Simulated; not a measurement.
Consider AlSb in the zinc blende structure (space group F-43m, No. 216; a = 6.177 Å). Axes: x, y, z lie along the cube axes.

One thing is altered: compressive biaxial strain of 1.59 % in the plane normal to [110], as in epitaxy on a mismatched substrate; the out-of-plane cell vector and the atoms relax.

Levels (PAW): r2SCAN (500 eV, no spin-orbit coupling); HSE06 (420 eV, no spin-orbit coupling).

The geometry is relaxed with r2SCAN.

r2SCAN band gap: 1.24 eV

With HSE06 at the same geometry, the band gap goes up by 0.274 eV to 1.52 eV.

Single points use the geometry relaxed with r2SCAN. HSE06 gaps are upper bounds (no full band path). Spin-orbit coupling, missing from the scalar runs, can matter with Sb. Whether these cells are dynamically stable was not tested.
